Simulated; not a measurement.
Take P in the black-P type structure (space group Cmce, No. 64; a = 3.302 Å, b = 10.691 Å, c = 4.467 Å; layered, stacked along the Cartesian y axis) as the base.

The other end (x = 1) is As (space group Cmce, No. 64; a model cell; layered, stacked along the Cartesian y axis): 23.53 Å³/atom, gap zero; this end may not be an ambient phase.

All numbers come from plane-wave PAW DFT at the r2SCAN+rVV10 level (unnamed code 500 eV), no SOC.

Base values:

```
Item               Result
---------------  --------
Volume per atom  19.71 Å³
```

Perturbation: As replaces 75.0 % of the P, ordered in a cell of 8 atoms (starting symmetry P1) and fully relaxed.

Tabulated Pauling electronegativity and covalent radius: P 2.19, 1.07 Å; As 2.18, 1.19 Å.

Starting cell:

```yaml
crystal:
  lattice:
    - [-3.45498, 0.00000, 4.67336]
    - [-3.45498, 0.00000, -4.67336]
    - [1.72749, -5.59274, 0.00000]
  atoms:
    - { symbol: As, position: [0.99301, 0.40791, 0.80185] }
    - { symbol: As, position: [0.49301, 0.90791, 0.80185] }
    - { symbol: As, position: [0.00699, 0.59209, 0.19815] }
    - { symbol: P, position: [0.50699, 0.09209, 0.19815] }
    - { symbol: P, position: [0.40791, 0.49301, 0.80185] }
    - { symbol: As, position: [0.90791, 0.99301, 0.80185] }
    - { symbol: As, position: [0.59209, 0.50699, 0.19815] }
    - { symbol: As, position: [0.09209, 0.00699, 0.19815] }
```

What happens to the mixing energy?

The mixing energy comes out as +0.02 eV/atom (to 0.01 eV only: unlike meshes or grids).

What does the calculation give for the volume per atom after the change?

The volume per atom grows by 2.91 Å³ to 22.62 Å³.

These are small ordered cells, not random alloys; other orderings at the same x differ. Stability against distortions was not tested. All final runs are without spin polarisation. Gaps under 0.05 eV, about the width of the smearing, are given as zero. This is not the structure that As has at room temperature and ambient pressure. A zero or small gap of As3P, P and As in this structure can be the functional's error rather than a property of the material.
